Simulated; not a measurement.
By hand: surface energy of the SnO2(110) slab, the mean of its two faces

This concerns the surface energy of the SnO2(110) slab, the mean of its two faces. Reaction: 4 SnO2 (rutile) → cell A.

A: a slab of SnO2 (rutile, P4₂/mnm) cut along (110), 12 atoms, rectangular cell of 3.24 × 6.83 Å (22.1 Å²), symmetry Pmma, 6.4 Å thick under 16 Å of vacuum, in-plane vectors held at the crystal's; planes from bottom to top: (O | Sn2O2 | O) × 2; all atoms within 0.5 Å of the crystal's sites, so no reconstruction; spin state with PBE: run without spin.

The program with PAW potentials; structures come from PBE relaxations, nuclei static, no net charge. The program runs with its default PAW set. Other levels take these structures. The lattices are those relaxed with PBE, so at other levels the solids can be strained, which adds to the spread. The PBE energies are without dispersion, and PBEsol was run without it. The slab is only two O–Sn2O2–O layers thick and thicker ones were not compared, so its surface energies can differ noticeably from those of a thick crystal's (110) face. Spin-orbit coupling is left out.

Total energies of the cells in eV, at zero smearing width. They compare only within one column; the weights balance every element.

```
cell               atoms  weight           PBE        PBEsol
-----------------  -----  ------  ------------  ------------
A: SnO2(110) slab     12      +1  -28633.58074  -28283.20487
SnO2 (rutile)          6      −2  -14317.96932  -14143.02404
```

PBE: (-28633.58074) − 2 × (-14317.96932) = 2.3579 eV; dividing by 2 × 22.106 Å² and converting at 16.022 J/m² per eV/Å² gives 0.85 J/m².

PBEsol: (-28283.20487) − 2 × (-14143.02404) = 2.8432 eV; dividing by 2 × 22.106 Å² and converting at 16.022 J/m² per eV/Å² gives 1.03 J/m².
